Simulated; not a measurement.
Base system: Sr in the fcc (Cu type) structure (space group Fm-3m, No. 225).

```yaml
crystal:
  lattice:
    - [0.00000, 3.01445, 3.01445]
    - [3.01445, 0.00000, 3.01445]
    - [3.01445, 3.01445, 0.00000]
  atoms:
    - { symbol: Sr, position: [0.00000, 0.00000, 0.00000] }
```

Cartesian axes are those of the cell as printed.

All numbers come from PBE/PAW, scalar-relativistic without spin-orbit coupling, earlier PAW set.

Free-standing slabs (1 atom(s) a layer) normal to [111] with 15 Å of vacuum; in-plane cell held at bulk.

One change was made to it. Results:

The excess energy per area of both faces (slab less bulk energy over the cell's area: twice a surface energy) is 0.67 J/m²; the shortest interatomic distance shrinks by 0.150 Å (4.263 Å → 4.113 Å); the band gap stays zero.

Problem. Which change produced these results?
(A) 2 layers
(B) 4 layers
(C) 3 layers
(D) 5 layers
(E) 7 layers

Solution. A, 2 layers. For comparison, the shortest interatomic distance in the other runs: 7 layers gives 4.197 Å; 4 layers gives 4.189 Å; 5 layers gives 4.191 Å; 3 layers gives 4.186 Å.

Slab and bulk use different k-meshes, which limits the precision of the excess energy. Stability against distortions was not tested.
